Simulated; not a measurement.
# AlN, alloy series

Start from AlN in the wurtzite structure (space group P6_3mc, No. 186; a = 3.114 Å, c = 4.984 Å).

The other end (x = 1) is AlAs in the wurtzite structure (space group P6_3mc, No. 186; a model cell, its experimental status unchecked): 22.84 Å³/atom, gap 1.64 eV; this end may not be an ambient phase.

As replaces a fraction x of N; each row is one arrangement (x, atoms in the cell, starting space group or random), fully relaxed.

Calculations: Kohn–Sham DFT with the PBEsol functional, run with PAW and 420 eV plane waves, scalar-relativistic without spin-orbit coupling.

Notes on the quantities. mixing energy: to 0.01 eV only: unlike meshes or grids; against an end that may be hypothetical.

| variant | mixing energy | density | band gap |
|---|---|---|---|
| base | – | 3.25 g/cm³ | 4.09 eV |
| x(As) = 0.333, 12 atoms, P31m | +0.310 eV/atom | 3.69 g/cm³ | 0.50 eV |
| x(As) = 0.5, 12 atoms, Cm | +0.37 eV/atom | 3.89 g/cm³ | zero |
| x(As) = 0.833, 12 atoms, Cm | +0.16 eV/atom | 3.76 g/cm³ | zero |

These are small ordered cells, not random alloys; other orderings at the same x differ. The x = 0.5 cell did not keep the wurtzite framework: on relaxation some Al atoms moved much closer together than in wurtzite, so its mixing energy, density and zero gap belong to a rebuilt structure. Whether these cells are dynamically stable was not tested. The final runs are not spin-polarised. This is not the structure that AlAs has at room temperature and ambient pressure. The zero or small gap of Al2AsN and Al6As5N can change with the level of theory.
